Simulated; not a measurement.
This concerns the surface energy of the Ru(0001) slab, the mean of its two faces. Reaction: 24 Ru (hcp) → cell A.

A: a slab of Ru (hcp, P6₃/mmc) cut along (0001), 24 atoms, hexagonal cell of 2.72 Å (6.4 Å²), symmetry P-3m1 within 0.02 Å, 49.2 Å thick under 16 Å of vacuum, in-plane vectors held at the crystal's; planes from bottom to top: Ru × 24; all atoms within 0.5 Å of the crystal's sites, in a cell too small to show a reconstruction; spin state with PBE: run without spin.

Method: PAW, neutral cells at 0 K with nuclei at rest, on structures from PBE. The program runs with its default PAW set. Other levels take these structures. The lattices are those relaxed with PBE, so at other levels the solids can be strained, which adds to the spread. Larger cells are relaxed from a start prepared with the learned potential CHGNet till forces fall under 0.03 eV/Å, which some starts already meet. A dispersion term (D3(BJ), or D4 for r2SCAN) was computed beside these levels and is taken off wherever the name lacks it.

Measured surface energy, not of this face alone: 3.04 J/m² (estimated from liquid surface tension; average face; as tabulated in arXiv:1906.07467). It is no value for one ideal face, so it sets the scale and ranks no level.

Problem. What do the levels (PBE, LDA, PBEsol, RPBE, r2SCAN) give beside the measured value?

Solution. 
```tsv
Method	computed (J/m²)	computed less measured
PBE	2.63	-0.41
LDA	3.20	0.16
PBEsol	3.03	-0.01
RPBE	2.40	-0.64
r2SCAN	2.84	-0.20
```

The levels shown span 0.80 J/m², from RPBE (2.40) to LDA (3.20).
